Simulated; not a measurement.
Start from GaN in the wurtzite structure (space group P6_3mc, No. 186; a = 3.2184 Å, c = 5.2432 Å).

The other end (x = 1) is InN in the wurtzite structure (space group P6_3mc, No. 186): 16.06 Å³/atom, gap zero.

The values are results of PBE, scalar-relativistic without spin-orbit coupling, not measurements.

For the base:

| Item | Result |
|---|---|
| Volume per atom | 11.76 Å³ |
| Band gap | 1.71 eV |

One thing is altered: a fraction x = 0.833 of the Ga sites is given to In, ordered in a cell of 12 atoms (starting symmetry Cm) and fully relaxed.

Starting cell:

```yaml
crystal:
  lattice:
    - [-3.51721, 0.00000, 0.00000]
    - [1.75861, -3.04600, -5.73005]
    - [0.00000, -6.09199, 5.73005]
  atoms:
    - { symbol: In, position: [0.44412, 0.88825, 0.88921] }
    - { symbol: In, position: [0.77746, 0.55491, 0.55588] }
    - { symbol: In, position: [0.11079, 0.22158, 0.22254] }
    - { symbol: In, position: [0.72190, 0.44380, 0.94477] }
    - { symbol: In, position: [0.05523, 0.11047, 0.61143] }
    - { symbol: Ga, position: [0.38857, 0.77714, 0.27810] }
    - { symbol: N, position: [0.23637, 0.47273, 0.09697] }
    - { symbol: N, position: [0.56970, 0.13940, 0.76363] }
    - { symbol: N, position: [0.90303, 0.80606, 0.43030] }
    - { symbol: N, position: [0.84748, 0.69495, 0.81919] }
    - { symbol: N, position: [0.18081, 0.36162, 0.48586] }
    - { symbol: N, position: [0.51414, 0.02829, 0.15252] }
```

**Question.** Estimate the effect on the mean first-shell distances.

**Answer.** The mean first-shell distances is Ga–N 2.027 Å (end compound: three bonds of 1.967 Å and one of 1.975 Å), In–N 2.176 Å (end compound: three bonds of 2.183 Å and one of 2.192 Å).

**Question.** Predict the new mixing energy.

**Answer.** The mixing energy amounts to +0.03 eV/atom (to 0.01 eV only: unlike meshes or grids).

**Question.** Predict the new volume per atom.

**Answer.** The volume per atom goes up by 3.54 Å³ (11.76 Å³ → 15.30 Å³).

**Question.** What does the calculation give for the band gap after the change?

**Answer.** The band gap goes from 1.71 eV to zero.

These are small ordered cells, not random alloys; other orderings at the same x differ. Stability against distortions was not tested. The final runs are not spin-polarised. Gaps under 0.05 eV, about the width of the smearing, are given as zero. The zero or small gap of In5GaN6 and InN can change with the level of theory.
